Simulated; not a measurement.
## Input and output of a self-consistent single point for a (001) slab of ZnS (cut from a parent of space group no. 186; 16 atoms in the cell) (unnamed code)

Method of the run: PBE, PAW files (plane waves; the unnamed code).

This input was run:

Unnamed-code input:
```yaml
crystal:
  lattice:
    - [3.846474, 0.000000, 0.000000]
    - [-1.923237, 3.331144, 0.000000]
    - [0.000000, 0.000000, 34.118100]
  atoms:
    - { symbol: Zn, position: [0.333333, 0.666667, 0.328843] }
    - { symbol: Zn, position: [0.666667, 0.333333, 0.693620] }
    - { symbol: Zn, position: [0.333333, 0.666667, 0.602337] }
    - { symbol: Zn, position: [0.666667, 0.333333, 0.237563] }
    - { symbol: Zn, position: [0.000000, 0.000000, 0.511327] }
    - { symbol: Zn, position: [0.000000, 0.000000, 0.146550] }
    - { symbol: Zn, position: [0.666667, 0.333333, 0.420337] }
    - { symbol: Zn, position: [0.333333, 0.666667, 0.785114] }
    - { symbol: S, position: [0.000000, 0.000000, 0.214886] }
    - { symbol: S, position: [0.000000, 0.000000, 0.579663] }
    - { symbol: S, position: [0.666667, 0.333333, 0.488673] }
    - { symbol: S, position: [0.333333, 0.666667, 0.853450] }
    - { symbol: S, position: [0.333333, 0.666667, 0.670706] }
    - { symbol: S, position: [0.666667, 0.333333, 0.305929] }
    - { symbol: S, position: [0.666667, 0.333333, 0.762211] }
    - { symbol: S, position: [0.333333, 0.666667, 0.397437] }
basis:
  ecutwfc: 30.9 Ry
kpoints:
  mp_grid:
    grid: [7, 7, 1]
hamiltonian:
  xc: pbe
  pseudopotentials:
    paw: { folder: ./paw }
    kind: paw
scf:
  occupations:
    method: methfessel_paxton
    width: 0.0073 Ry
output:
  forces: true
  eigenvalues: true
  stress: true
```

Output (repeated stretches shortened):

```
WARN the atoms were moved onto the symmetric positions of the space group found under crystal.symmetry.tolerance 1.0e-5 (fractional …
WARN dft: RAYON_NUM_THREADS=1 ignored (pool sized by the plan → 1); use --threads N
Pseudopotentials: kind: paw
Pseudopotential: Zn, paw, valence charge 12
Pseudopotential: S, paw, valence charge 6
Crystal: 16 atoms, lattice volume = 437.161 Å³
Basis set: ecut = 420.4159175005146 eV, 8575 PW (Γ), exchange–correlation on 54×54×480 points (8 copies of the dense FFT grid, shifted against one another)
Bands: 88, of which v1, the nominal top of the filled ones, is band 72 counted from 1 (71 counted from 0)
Symmetry: 6 space group operations
Space group: P3m1 (ITA 156), of the structure as read, at distance tolerance 7.6e-5 Å
k-points: 8 of 49 (time reversal used)
Initial density: superposition of atomic densities (neutral atoms: chi_scale 0, normalization atom)
Initial wavefunctions: pseudopotential atomic-orbital guess
Eigensolver: davidson
Functional: x = pbe(κ = 0.804, μ = 0.2195149727645171), c = pbe(β = 0.06672455060314922)
SCF iter   1: F=—  HF=-33782.252259 eV  |F-HF|=—  |Δ(HF+E_count)|=         —  Δρ=4.55e-2  dr2=1.06e2  ethr=3.10e-3  ⟨swp⟩=9.6  Hψ=3719  notcnv=0  defer=31
all-band conjugate gradients solve this SCF's bands
preconditioner: auto → LDOS
SCF iter   2: F=—  HF=-33815.098874 eV  |F-HF|=—  |Δ(HF+E_count)|=    3.28e1  S|Δr|=    0.00e0  Δρ=1.04e-1  dr2=2.89e3  ethr=3.10e-3  ⟨swp⟩=10.2  Hψ=3220  notcnv=0  defer=68  recentre
SCF iter   3: F=—  HF=-33778.263252 eV  |F-HF|=—  |Δ(HF+E_count)|=    3.68e1  S|Δr|=    0.00e0  Δρ=2.29e-2  dr2=2.26e1  ethr=3.10e-3  ⟨swp⟩=6.6  Hψ=2360  notcnv=0  defer=54
SCF iter   4: F=—  HF=-33777.591171 eV  |F-HF|=—  |Δ(HF+E_count)|=   6.72e-1  S|Δr|=    0.00e0  Δρ=1.69e-2  dr2=1.49e1  ethr=3.10e-3  ⟨swp⟩=4.6  Hψ=1621  notcnv=0  defer=69
SCF iter   5: F=—  HF=-33809.806130 eV  |F-HF|=—  |Δ(HF+E_count)|=    3.22e1  S|Δr|=    0.00e0  Δρ=9.70e-2  dr2=4.58e3  ethr=3.10e-3  ⟨swp⟩=8.2  Hψ=1764  notcnv=0  defer=60  recentre
SCF iter   6: F=—  HF=-33777.188163 eV  |F-HF|=—  |Δ(HF+E_count)|=    3.26e1  S|Δr|=    0.00e0  Δρ=4.33e-3  dr2=3.55e-1  ethr=3.10e-3  ⟨swp⟩=4.5  Hψ=1099  notcnv=0  defer=51
SCF iter   7: F=—  HF=-33777.244767 eV  |F-HF|=—  |Δ(HF+E_count)|=   5.66e-2  S|Δr|=    0.00e0  Δρ=2.91e-3  dr2=5.57e-1  ethr=2.46e-4  ⟨swp⟩=3.2  Hψ=1362  notcnv=0  defer=59
SCF iter   8: F=—  HF=-33777.199873 eV  |F-HF|=—  |Δ(HF+E_count)|=   4.49e-2  S|Δr|=    0.00e0  Δρ=1.92e-3  dr2=3.88e-1  ethr=2.46e-4  ⟨swp⟩=2.6  Hψ=898  notcnv=0  defer=56
SCF iter   9: F=—  HF=-33777.183704 eV  |F-HF|=—  |Δ(HF+E_count)|=   1.62e-2  S|Δr|=    0.00e0  Δρ=1.55e-3  dr2=1.71e-1  ethr=2.46e-4  ⟨swp⟩=2.5  Hψ=832  notcnv=0  defer=56
SCF iter  10: F=—  HF=-33777.169637 eV  |F-HF|=—  |Δ(HF+E_count)|=   1.41e-2  S|Δr|=    0.00e0  Δρ=1.02e-3  dr2=1.40e-1  ethr=1.19e-4  ⟨swp⟩=2.6  Hψ=780  notcnv=0  defer=55
SCF iter  11: F=—  HF=-33777.168235 eV  |F-HF|=—  |Δ(HF+E_count)|=   1.40e-3  S|Δr|=    0.00e0  Δρ=3.49e-4  dr2=1.36e-2  ethr=9.75e-5  ⟨swp⟩=1.1  Hψ=747  notcnv=0  defer=54
SCF iter  12: F=—  HF=-33777.167402 eV  |F-HF|=—  |Δ(HF+E_count)|=   8.33e-4  S|Δr|=    0.00e0  Δρ=2.99e-4  dr2=3.97e-3  ethr=9.45e-6  ⟨swp⟩=1.8  Hψ=656  notcnv=0  defer=54
SCF iter  13: F=—  HF=-33777.166838 eV  |F-HF|=—  |Δ(HF+E_count)|=   5.64e-4  S|Δr|=    0.00e0  Δρ=1.40e-4  dr2=8.97e-4  ethr=2.76e-6  ⟨swp⟩=2.0  Hψ=748  notcnv=0  defer=54
SCF iter  14: F=—  HF=-33777.166804 eV  |F-HF|=—  |Δ(HF+E_count)|=   3.40e-5  S|Δr|=    0.00e0  Δρ=6.71e-5  dr2=9.56e-5  ethr=6.23e-7  ⟨swp⟩=1.9  Hψ=802  notcnv=0  defer=54
SCF iter  15: F=—  HF=-33777.166849 eV  |F-HF|=—  |Δ(HF+E_count)|=   4.50e-5  S|Δr|=    0.00e0  Δρ=3.76e-5  dr2=9.74e-6  ethr=6.64e-8  ⟨swp⟩=2.0  Hψ=1058  notcnv=0  defer=60
SCF iter  16: F=—  HF=-33777.166850 eV  |F-HF|=—  |Δ(HF+E_count)|=   1.20e-6  S|Δr|=    0.00e0  Δρ=2.17e-5  dr2=4.42e-6  ethr=6.76e-9  ⟨swp⟩=2.0  Hψ=1159  notcnv=0  defer=60
SCF iter  17: F=—  HF=-33777.166850 eV  |F-HF|=—  |Δ(HF+E_count)|=   3.14e-7  S|Δr|=    0.00e0  Δρ=8.75e-6  dr2=9.46e-7  ethr=3.07e-9  ⟨swp⟩=2.1  Hψ=1045  notcnv=0  defer=60
SCF iter  18: F=—  HF=-33777.166850 eV  |F-HF|=—  |Δ(HF+E_count)|=   2.58e-8  S|Δr|=    0.00e0  Δρ=3.77e-6  dr2=1.00e-7  ethr=6.57e-10  ⟨swp⟩=2.0  Hψ=1070  notcnv=0  defer=60
SCF iter  19: F=-33777.166850 eV  HF=-33777.166850 eV  |F-HF|=5.66e-9  |Δ(HF+E_count)|=   2.70e-8  S|Δr|=    0.00e0  Δρ=1.87e-6  dr2=2.88e-8  ethr=6.94e-11  ⟨swp⟩=21.0  Hψ=4505  notcnv=0
SCF 1 converged in 19 iterations: F = -33777.166850 eV  dr2 = 2.88e-8
SCF converged after 19 iterations
Stability not checked (fill_not_monotonic)
Free energy (F): -33777.166850 eV
Harris-Foulkes:  -33777.166850 eV  (|F-HF|=5.66e-9)
Internal energy: -33777.162545 eV  (E = F + TS)
E sigma→0 (E₀):  -33777.165774 eV
Entropy (-TS):   -0.004305 eV (-0.269 meV/atom)
Fermi energy:    2.864145 eV
--- Per-component energies (eV) ---
  E_band       = -434.651752
  E_kinetic    = 2014.291439
  E_local      = -77570.917215  (includes V_loc(G=0)·N_el)
  E_nonlocal   = 6837.888890
  E_hartree    = 36390.955631
  E_xc         = -1331.548120
  E_vxc        = -1059.861218  (∫ρ·V_xc dr)
  E_paw        = -20050.679272  (= ΣΔE_a)
  E_vpaw       = -3437.943079  (= ΣTr[D̂ρ^β])
  E_aug_tail   = -0.002069  (compensation charges beyond the density's cutoff)
  E_ewald      = 19932.848170
  E_smearing   = -0.004305  (= −TS)
  E_closure    = -0.000000  (closes the sum)
  Σ components = -33777.166850   (vs F -33777.166850, Δ=0.00e0)
--- Forces (eV/Å), atoms counted from 1 ---
  atom   1  Zn     0.00000000    -0.00000000     0.06265898
  atom   2  Zn    -0.00000000     0.00000000     0.10762343
  atom   3  Zn     0.00000000     0.00000000     0.06623083
  atom   4  Zn     0.00000000    -0.00000000     0.07165508
  atom   5  Zn     0.00000000     0.00000000     0.05393817
  atom   6  Zn    -0.00000000     0.00000000    -0.60005843
  atom   7  Zn     0.00000000     0.00000000     0.03200335
  atom   8  Zn     0.00000000    -0.00000000     0.68061535
  atom   9  S      0.00000000     0.00000000     0.43980534
  atom  10  S      0.00000000    -0.00000000    -0.04969300
  atom  11  S      0.00000000    -0.00000000    -0.06451827
  atom  12  S     -0.00000000     0.00000000    -0.35819142
  atom  13  S      0.00000000    -0.00000000    -0.06532946
  atom  14  S     -0.00000000     0.00000000    -0.05080876
  atom  15  S      0.00000000     0.00000000    -0.27111372
  atom  16  S      0.00000000    -0.00000000    -0.05484119
  max |Σ_I F_I| component: 2.37e-5 eV/Å
--- Stress (GPa, compression-positive) ---
       -0.672777       0.000000      -0.000000
        0.000000      -0.672777       0.000000
       -0.000000       0.000000       0.971870
  P = ⅓ Tr σ = -0.1246 GPa (-1.246 kbar)
  The stress holds the Pulay correction. Without it, at fixed plane waves, as pw.x and ABINIT print it: P = -0.1791 GPa
--- Band table (eV; the first three rows and the last of 8) ---
  k-point 0: bands = ["-11.0514", "-10.7379", "-10.5186", "-10.3029", "-10.0996", "-9.8753", "-9.5590", "-8.3036", "-4.4515", "-4.4515", "-4.4271", "-4.2287", "-4.2287", "-4.1827", "-4.0412", "-4.0412", "-4.0094", "-4.0005", "-4.0005", "-3.8844", [...]
  k-point 1: bands = ["-10.9282", "-10.6210", "-10.4082", "-10.1976", "-10.0008", "-9.7821", "-9.4737", "-8.2433", "-4.4522", "-4.4200", "-4.3992", "-4.2396", "-4.1991", "-4.1598", "-4.0518", "-4.0149", "-4.0095", "-3.9946", "-3.9642", "-3.8904", [...]
  k-point 2: bands = ["-10.6194", "-10.3369", "-10.1396", "-9.9456", "-9.7643", "-9.5582", "-9.2757", "-8.1038", "-4.4348", "-4.3534", "-4.3240", "-4.2505", "-4.1341", "-4.1174", "-4.0191", "-3.9865", "-3.9578", "-3.9441", "-3.9290", "-3.8829", [...]
  k-point 7: bands = ["-10.2006", "-9.9992", "-9.7929", "-9.6491", "-9.4729", "-9.2736", "-9.0526", "-7.9413", "-4.3427", "-4.2625", "-4.2473", "-4.1241", "-4.0628", "-4.0229", "-3.9735", "-3.9210", "-3.8868", "-3.8524", "-3.8313", "-3.8048", [...]
```

The run converged in 19 iterations.

The starting cell comes from a database of computed structures (which also holds hypothetical and non-ambient phases and stackings), without a prior relaxation at this level. The slab is cut from that crystal, and its faces are unrelaxed. Its lattice was rescaled in the plane by a random factor within 2.5 % of one. Spin polarisation is off, though cut faces can carry moments; the slab shows no gap. The two faces of this cut differ, and no dipole correction was used.

Cost on one core of a shared machine: roughly 30 s.
